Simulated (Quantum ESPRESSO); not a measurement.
Output of a Quantum ESPRESSO run (abridged):

```
     Message from routine setup:
     using ibrav=0 with symmetry is DISCOURAGED, use correct ibrav instead
     G-vector sticks info
     --------------------
     sticks:   dense  smooth     PW     G-vecs:    dense   smooth      PW
     Sum        1305     657    185                75335    26605    4273

     bravais-lattice index     =            0
     lattice parameter (alat)  =       6.3748  a.u.
     unit-cell volume          =     556.9562 (a.u.)^3
     number of atoms/cell      =            8
     number of atomic types    =            3
     number of electrons       =        74.00
     number of Kohn-Sham states=           44
     kinetic-energy cutoff     =      50.0000  Ry
     charge density cutoff     =     400.0000  Ry
     scf convergence threshold =      1.0E-10
     mixing beta               =       0.7000
     number of iterations used =            8  plain     mixing
     Exchange-correlation= SLA  PW   PSX  PSC
                           (   1   4  10   8   0   0   0)

     crystal axes: (cart. coord. in units of alat)
               a(1) = (   1.000000   0.000000   0.000000 )
               a(2) = (   0.000000   1.000000   0.000000 )
               a(3) = (   0.000000   0.000000   2.149932 )

     reciprocal axes: (cart. coord. in units 2 pi/alat)
               b(1) = (  1.000000  0.000000  0.000000 )
               b(2) = (  0.000000  1.000000  0.000000 )
               b(3) = (  0.000000  0.000000  0.465131 )

     ./sc_pbesol_v1.uspp.F.UPF
     Pseudo is Ultrasoft + core correction, Zval = 11.0
     Using radial grid of  849 points,  6 beta functions with:
     Q(r) pseudized with  6 coefficients,  rinner =    1.200   1.200   1.200
                                                       1.200   1.200

     ./ni_pbesol_v1.4.uspp.F.UPF
     Pseudo is Ultrasoft + core correction, Zval = 18.0
     Using radial grid of  865 points,  6 beta functions with:
     Q(r) pseudized with 10 coefficients,  rinner =    0.980   0.980   0.980
                                                       0.980   0.980

     ./c_pbesol_v1.2.uspp.F.UPF
     Pseudo is Ultrasoft + core correction, Zval =  4.0
     Using radial grid of  721 points,  4 beta functions with:
     Q(r) pseudized with  8 coefficients,  rinner =    1.100   1.100   1.100

     atomic species   valence    mass     pseudopotential
     Sc               11.00    44.95590     Sc( 1.00)
     Ni               18.00    58.69340     Ni( 1.00)
     C                 4.00    12.01100     C ( 1.00)

     16 Sym. Ops., with inversion, found ( 8 have fractional translation)

   Cartesian axes

     site n.     atom                  positions (alat units)
         1        Sc     tau(   1) = (   0.0000000   0.5000000   1.4129355  )
         2        Sc     tau(   2) = (   0.5000000   0.0000000   0.7369968  )
         3        Ni     tau(   3) = (   0.0000000   0.0000000   0.0000000  )
         4        Ni     tau(   4) = (   0.5000000   0.5000000   0.0000000  )
         5        C      tau(   5) = (   0.0000000   0.5000000   0.3524814  )
         6        C      tau(   6) = (   0.5000000   0.0000000   1.7974509  )
         7        C      tau(   7) = (   0.0000000   0.5000000   0.7600226  )
         8        C      tau(   8) = (   0.5000000   0.0000000   1.3899097  )

     number of k points=    20  Marzari-Vanderbilt smearing, width (Ry)=  0.0147
                       cart. coord. in units 2pi/alat
        k(    1) = (   0.0000000   0.0000000   0.0000000), wk =   0.0136054
        k(    2) = (   0.0000000   0.0000000   0.1550436), wk =   0.0272109
        k(    3) = (   0.0000000   0.1428571   0.0000000), wk =   0.0544218
   [... 17 lines left out ...]

     Dense  grid:    75335 G-vectors     FFT dimensions: (  48,  48,  90)

     Smooth grid:    26605 G-vectors     FFT dimensions: (  30,  30,  64)

     Initial potential from superposition of free atoms

     starting charge      69.9953, renormalised to      74.0000

     Self-consistent Calculation

     iteration #  1     ecut=    50.00 Ry     beta= 0.70
     Davidson diagonalization with overlap
     ethr =  1.00E-02,  avg # of iterations =  3.0

     total energy              =    -902.66083769 Ry
     estimated scf accuracy    <      29.46604520 Ry

     iteration #  2     ecut=    50.00 Ry     beta= 0.70
     Davidson diagonalization with overlap
     ethr =  1.00E-02,  avg # of iterations =  9.3

     total energy              =    -863.07333721 Ry
     estimated scf accuracy    <     508.37708297 Ry

     iteration #  3     ecut=    50.00 Ry     beta= 0.70
     Davidson diagonalization with overlap
     ethr =  1.00E-02,  avg # of iterations =  7.4

     total energy              =    -919.76433301 Ry
     estimated scf accuracy    <      57.32700843 Ry

   [... 20 blocks of this kind left out ...]

     iteration # 24     ecut=    50.00 Ry     beta= 0.70
     Davidson diagonalization with overlap
     ethr =  1.77E-11,  avg # of iterations =  1.9

     total energy              =    -920.76805725 Ry
     estimated scf accuracy    <          1.5E-09 Ry

     iteration # 25     ecut=    50.00 Ry     beta= 0.70
     Davidson diagonalization with overlap
     ethr =  2.06E-12,  avg # of iterations =  4.0

     End of self-consistent calculation

          k = 0.0000 0.0000 0.0000 (  3319 PWs)   bands (ev):

   -89.2745 -89.2335 -49.9138 -49.9138 -49.8060 -49.7674 -49.7449 -49.7449
   -34.8991 -34.8587 -13.7235 -13.6285 -13.6285 -13.5471 -13.5471 -13.5321
    -1.5493  -0.9722   3.7759   5.9394   7.7719   8.8782   8.8782   9.1550
     9.9112   9.9112  10.1755  11.4107  11.9924  12.7040  12.7838  12.7838
    13.0942  13.0942  13.1806  13.8978  13.9546  14.0184  14.0184  14.5766
    16.5560  16.5822  17.1014  17.8558

          k = 0.0000 0.0000 0.1550 (  3299 PWs)   bands (ev):

   -89.2745 -89.2335 -49.9138 -49.9138 -49.8060 -49.7674 -49.7449 -49.7449
   -34.8991 -34.8588 -13.7213 -13.6286 -13.6286 -13.5470 -13.5470 -13.5345
    -1.4336  -1.1027   3.8699   5.5718   8.1538   8.9005   8.9005   9.4207
     9.8982   9.8982  10.1756  11.4877  12.0738  12.1103  12.6651  12.6651
    12.7932  12.7932  13.1799  13.5650  13.8978  14.9235  14.9887  14.9887
    16.5452  16.7253  16.7459  16.7459

   [... 18 blocks of this kind left out ...]

     the Fermi energy is    14.1460 ev

!    total energy              =    -920.76805725 Ry
     estimated scf accuracy    <          5.5E-11 Ry
     smearing contrib. (-TS)   =      -0.00071442 Ry
     internal energy E=F+TS    =    -920.76734284 Ry

     The total energy is F=E-TS. E is the sum of the following terms:
     one-electron contribution =    -702.81867161 Ry
     hartree contribution      =     389.06897513 Ry
     xc contribution           =    -111.36301991 Ry
     ewald contribution        =    -495.65462645 Ry

     convergence has been achieved in  25 iterations

     Forces acting on atoms (cartesian axes, Ry/au):

     atom    1 type  1   force =     0.00000000    0.00000000   -0.00147265
     atom    2 type  1   force =     0.00000000    0.00000000    0.00147265
     atom    3 type  2   force =     0.00000000    0.00000000    0.00000000
     atom    4 type  2   force =     0.00000000    0.00000000    0.00000000
     atom    5 type  3   force =     0.00000000    0.00000000   -0.01101063
     atom    6 type  3   force =     0.00000000    0.00000000    0.01101063
     atom    7 type  3   force =     0.00000000    0.00000000    0.00553887
     atom    8 type  3   force =     0.00000000    0.00000000   -0.00553887

     Total force =     0.017555     Total SCF correction =     0.000007

          total   stress  (Ry/bohr**3)                   (kbar)     P=      -63.58
  -0.00045947   0.00000000   0.00000000          -67.59        0.00        0.00
   0.00000000  -0.00045947   0.00000000            0.00      -67.59        0.00
   0.00000000   0.00000000  -0.00037759            0.00        0.00      -55.54

   JOB DONE.
```

What input produced this log?

Other spellings and defaults could give the same log, and not every line can be read from it. The input that was run (DFT, PBEsol, plane waves, GBRV 1.5 ultrasoft (PBESOL) pseudopotentials):

```fortran
&CONTROL
 calculation = 'scf',
 outdir = './out',
 pseudo_dir = './',
 tprnfor = .true.,
 tstress = .true.,
/
&SYSTEM
 ibrav = 0,
 nat = 8,
 ntyp = 3,
 ecutwfc = 50,
 ecutrho = 400,
 occupations = 'smearing',
 smearing = 'marzari-vanderbilt',
 degauss = 0.0147,
/
&ELECTRONS
 conv_thr = 1.0d-10,
 mixing_beta = 0.7,
/
ATOMIC_SPECIES
Sc    44.9559  sc_pbesol_v1.uspp.F.UPF
Ni    58.6934  ni_pbesol_v1.4.uspp.F.UPF
C     12.0110  c_pbesol_v1.2.uspp.F.UPF
CELL_PARAMETERS {angstrom}
   3.3733900000     0.0000000000     0.0000000000
   0.0000000000     3.3733900000     0.0000000000
   0.0000000000     0.0000000000     7.2525600000
ATOMIC_POSITIONS {angstrom}
Sc    0.0000000000    1.6866950000    4.7663824320
Sc    1.6866950000    0.0000000000    2.4861775680
Ni    0.0000000000    0.0000000000    0.0000000000
Ni    1.6866950000    1.6866950000    0.0000000000
C     0.0000000000    1.6866950000    1.1890572120
C     1.6866950000    0.0000000000    6.0635027880
C     0.0000000000    1.6866950000    2.5638524856
C     1.6866950000    0.0000000000    4.6887075144
K_POINTS {automatic}
7 7 3  0 0 0
```

The starting cell comes from a database of computed structures (which also holds hypothetical and non-ambient phases and stackings), without a prior relaxation at this level. Spin polarisation is off. With a pressure of about -6 GPa the cell is away from its equilibrium volume at this level.
